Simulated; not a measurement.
Given:

End structure of the (110) surface of zinc-blende BN in its 1x1 cell (cut with top plane B + N, bottom plane B + N):

```xyz
14
Lattice="2.5631 0.0000 0.0000 0.0000 3.6248 0.0000 0.0000 0.0000 27.0000" Properties=species:S:1:pos:R:3 pbc="T T T"
B      1.2816     1.9807     9.8753
N      0.0000     2.6449     9.6584
B      0.0000    -0.0102    10.8804
N      1.2816     0.8699    10.9050
B      1.2816     1.8013    12.2305
N      0.0000     2.7035    12.2196
B      0.0000    -0.0221    13.5000
N      1.2816     0.8848    13.5000
B      1.2816     1.8013    14.7695
N      0.0000     2.7035    14.7804
B      0.0000    -0.0102    16.1196
N      1.2816     0.8699    16.0950
B      1.2816     1.9807    17.1247
N      0.0000     2.6449    17.3416
```

Slab: 14 atoms, B7N7, 7.7 Å thick at the start (thin: gaps and levels are the slab's own); k 8x6x1, smearing 0.025 eV, dipole-corrected; all atoms relaxed; held to the start's symmetry, so lower structures may exist; no spin, no spin-orbit, no U.

Task: What highest filled level below the top vacuum level does PBE run with an electronic-structure code give?

Result: 6.65 eV

Task: Predict the gap of the slab on its k-mesh from PBE.

Result: 2.31 eV
